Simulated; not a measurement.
# Effect of Te on a O site (arrangement B) on BaO

The reference is a 16-atom supercell of BaO in the rock salt structure (space group Fm-3m, No. 225; a = 5.490 Å) at its relaxed geometry.

The change: one O atom is replaced by Te, atoms relaxed at fixed cell, starting from a slightly rattled geometry.

All numbers come from Kohn–Sham DFT with the PBEsol functional, run with PAW and 420 eV plane waves, without spin-orbit coupling. Settings: 4×4×4 k-points, 0.01 eV Fermi–Dirac smearing.

| quantity | base | changed | shift |
|---|---|---|---|
| pressure | 0.0 GPa | 9.8 GPa | +9.8 GPa |

Final structure:

```xyz
16
Lattice="0.0000 5.4896 5.4896 5.4896 0.0000 5.4896 5.4896 5.4896 0.0000" Properties=species:S:1:pos:R:3 pbc="T T T"
Te    -0.1044     0.0900    -0.1870
O      2.8228     2.7343     0.0454
O      2.6311    -0.0199     2.7540
O      5.5448     2.8894     2.7819
O      0.0659     2.7547     2.6470
O      2.6767     5.4783     2.5805
O      2.7833     2.9071     5.5296
O      5.3808     5.6461     5.3560
Ba     2.7839     2.6518     2.8525
Ba     5.3479     5.5783     2.8906
Ba     5.3388     3.0369     5.4269
Ba     7.9315     5.2007     5.3902
Ba     2.9070     5.5868     5.7309
Ba     5.6820     8.0606     5.7300
Ba     5.6626     5.2458     7.8974
Ba     8.2551     8.1365     8.3239
```

Cost of the whole job for the changed cell (relaxation, final SCF and bands): very roughly 50 core-minutes.

Other magnetic orders, which the real material may have, were not ruled out. The cell is small, so the values are those of an ordered compound at a high defect concentration; dilute-limit values will differ. Starting moments died away, wholly or in part, for Te on a O site; another magnetic solution may exist. The defect cell is spin-polarised and ends with 0.0 μB.
